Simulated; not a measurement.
A structure of (AlN)4/(GaN)4 wurtzite (0001) superlattice on GaN off equilibrium:

```xyz
16
Lattice="3.2181 0.0000 0.0000 -1.6091 2.7870 0.0000 0.0000 0.0000 20.3323" Properties=species:S:1:pos:R:3 pbc="T T T"
Al     0.0000     1.8580     0.0000
N      0.0000     1.8580     1.8508
Al     1.6091     0.9290     2.4612
N      1.6091     0.9290     4.3121
Al     0.0000     1.8580     4.9224
N      0.0000     1.8580     6.7733
Al     1.6091     0.9290     7.3837
N      1.6091     0.9290     9.2345
Ga     0.0000     1.8580     9.8847
N      0.0000     1.8580    11.8563
Ga     1.6091     0.9290    12.5066
N      1.6091     0.9290    14.4782
Ga     0.0000     1.8580    15.1284
N      0.0000     1.8580    17.1000
Ga     1.6091     0.9290    17.7503
N      1.6091     0.9290    19.7219
```

Level of theory: PBE (plane waves to 420 eV, PAW). No spin–orbit coupling. Its k-point mesh 9×9×1, Fermi–Dirac width 0.01 eV.

What forces act on the atoms (eV/Å, in the order given), and what is the pressure?


```csv
atom,Fx,Fy,Fz
Al1,0.000,0.000,-1.128
N2,0.000,0.000,0.953
Al3,0.000,0.000,-0.934
N4,0.000,0.000,0.935
Al5,0.000,0.000,-0.937
N6,0.000,0.000,0.937
Al7,0.000,0.000,-1.036
N8,0.000,0.000,0.579
Ga9,0.000,0.000,0.229
N10,0.000,0.000,-0.024
Ga11,0.000,0.000,0.017
N12,0.000,0.000,-0.014
Ga13,0.000,0.000,0.012
N14,0.000,0.000,-0.036
Ga15,0.000,0.000,0.039
N16,0.000,0.000,0.409
```

Pressure: -2.72 GPa.
